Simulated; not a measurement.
# ZnCo3C: ↑↑↑↓↓↓ start, q = (0, 0, 1/2), 10 atoms

The parent structure is ZnCo3C in the anti-perovskite structure (space group Pm-3m, No. 221; a = 3.684 Å; ferromagnetic; a cell from a computed database, its experimental status unchecked).

One thing is altered: the moments start antiparallel in the pattern ↑↑↑↓↓↓ in a 10-atom cell (cell doubled with q = (0, 0, 1/2) in the reciprocal basis of the base), and the cell is relaxed again.

Method: PBEsol, PAW, cutoff 420 eV, no spin-orbit coupling. Settings: 13×13×13 k-points, 0.05 eV Fermi–Dirac smearing.

| quantity | base | changed | shift |
|---|---|---|---|
| volume per atom | 10.00 Å³ | 10.00 Å³ | 0.00 Å³ |
| lattice parameter a | 3.684 Å | 3.684 Å | 0.000 Å |
| space group (of the atoms, moments ignored) | Pm-3m (No. 221) | Pm-3m (No. 221) | – |
| shortest interatomic distance | 1.842 Å | 1.842 Å | 0.000 Å |
| energy relative to the base (σ→0) (to 0.01 eV only: unlike meshes or grids) | 0.00 eV/atom | 0.00 eV/atom | 0.00 eV/atom |
| band gap | zero | zero | – |
| magnetic state | ferromagnetic | ferromagnetic | – |
| largest site moment | 0.34 μB | 0.34 μB | 0.00 μB |

The magnetic state is the one reached from the starting moments; the real material's order can differ, and small cells can't hold many antiferromagnetic ones. Stability against distortions was not tested. Seeded moments were not kept for ↑↑↑↓↓↓ start, q = (0, 0, 1/2), 10 atoms.
